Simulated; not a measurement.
Consider HgSe in the zinc blende structure (space group F-43m, No. 216; a = 6.260 Å). Axes: x, y, z lie along the cube axes.

Level of theory: PBE/PAW, no spin-orbit coupling, earlier PAW set.

Before the change:

The shortest interatomic distance is 2.710 Å.

It is then changed as follows: strain tensor (xx, yy, zz, yz, xz, xy) = (−1.28, +0.55, +0.51, +1.33, +0.33, −0.98) %, atoms relaxed at fixed cell.

How does this affect the energy relative to the base?

The energy grows by 2.6 meV/atom.

Predict the new valley order.

The valley order (the lowest conduction-band minima on the path, energy above the VBM, named in the base's zone) comes out as Γ 0.02 eV; L along [11-1] 0.89 eV; L along [1-11] 1.06 eV; L along [111] 1.11 eV.

What happens to the shortest interatomic distance?

The shortest interatomic distance falls by 0.008 Å, from 2.710 Å to 2.702 Å.

What does the calculation give for the largest internal atomic displacement after the change?

The largest internal atomic displacement amounts to 0.023 Å.

With Hg present, leaving out spin-orbit coupling can change the band edges. Whether these cells are dynamically stable was not tested. All final runs are without spin polarisation.
